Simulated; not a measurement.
**SnSe2: transverse stress against strain**

SnSe2 (1T layered, P-3m1, 23.863 Å³/atom at rest, c along z) under a strain ε along c (axis z), the other axes held. PBEsol-D3(BJ) in a plane-wave DFT program (PAW, default set), 420 eV, 10×10×6 Γ-centred mesh, Fermi-Dirac smearing 0.05 eV; ions are relaxed within the symmetry of each cell. Stress is positive for a compressed cell.

Here s stands for strain and y for stress xx.

```csv
strain (%),stress xx (GPa)
-1.50,0.48
-1.00,0.32
-0.50,0.15
0.00,0.00
0.50,-0.15
1.00,-0.28
1.50,-0.40
3.00,?
```

The 7 complete rows are fitted with a straight line, y against s. Means: s 0, y 0.017. About the means, the sum of products is -2.0700 and the sum of squares of s is 7.0000; the slope is their ratio. Least squares gives y = 0.017 - 0.2957·s. Residuals (row less fit): 0.019, 0.007, -0.015, -0.017, -0.019, -0.001, 0.027; standard error 0.020 (degrees of freedom: 5). The slope gives the elastic constant C13 = 30 ± 0.8 GPa.

Q: Predict the withheld y at s = 3.00 from the fit, and compare with the calculation.

A: y = 0.017 - 0.2957 × 3.0 = -0.870 GPa. The calculation gives -0.72 GPa, 0.150 GPa above the prediction (12.5 % of the range of y, the withheld value included). The row lies outside the fitted rows, so this is an extrapolation. From the scatter of the fitted rows alone, a prediction at this place has a standard error of 0.031 GPa, so the miss is 4.8 times that.

One order more, fitted to all 13 runs of the series, follows each within 0.01, so the miss is the next term of a smooth law. This level leaves no gap over 0.05 eV at strain -1.50, -1.00, -0.50, 0.00, where the mesh may be coarse. Rows are the converged runs of the series near zero and its far end; series whose fitted rows scatter by over a few per cent of the range, as at a crossing or softening among them, aren't shown in this form. Most that stay on the fit to the last digits aren't either.
